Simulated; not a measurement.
Be: element substitutions

The reference is Be in the hcp (Mg type) structure (space group P6_3/mmc, No. 194; a = 2.257 Å, c = 3.553 Å).

Each row replaces one element on all its sites; cell and atoms are relaxed.

Method: PBEsol, scalar-relativistic without spin-orbit coupling, earlier PAW set.

| change | lattice parameter a | c/a ratio |
|---|---|---|
| base | 2.257 Å | 1.574 |
| Be → Lu | 3.445 Å | 1.553 |
| Be → Ba | 4.341 Å | 1.635 |
| Be → Al | 2.827 Å | 1.667 |
| Be → Zn | 2.635 Å | 1.768 |

No phonon test of stability was made. Ba is bcc at room temperature and ambient pressure; its hcp form is a known high-pressure phase, relaxed here at zero pressure. For Al in this form, whether it has been made was not checked. This is not the structure that Al has at room temperature and ambient pressure.
